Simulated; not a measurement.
## Rh, response to strain

The reference is Rh in the fcc (Cu type) structure (space group Fm-3m, No. 225; a = 3.8015 Å; relaxed with 0.1 eV smearing). Axes: x, y, z lie along the cube axes.

Strains are applied to the cell and any free atomic positions relax.

The values are results of r2SCAN/PAW, spin-orbit coupling left out, not measurements.

Candidates:
(a) tensor shear ε_xy = +1.43 %
(b) tensor shear ε_xy = +1.14 %
(c) tensor shear ε_xy = +1.71 %

Notes on the quantities. energy relative to the base: free energy F.

### Question
Estimate the energy of each relative to the base, in meV/atom, and list them lowest first.

### Answer
(b) tensor shear ε_xy = +1.14 % (+4.3 meV/atom), (a) tensor shear ε_xy = +1.43 % (+6.8 meV/atom), (c) tensor shear ε_xy = +1.71 % (+9.8 meV/atom)

No phonon test of stability was made. The final runs are not spin-polarised.
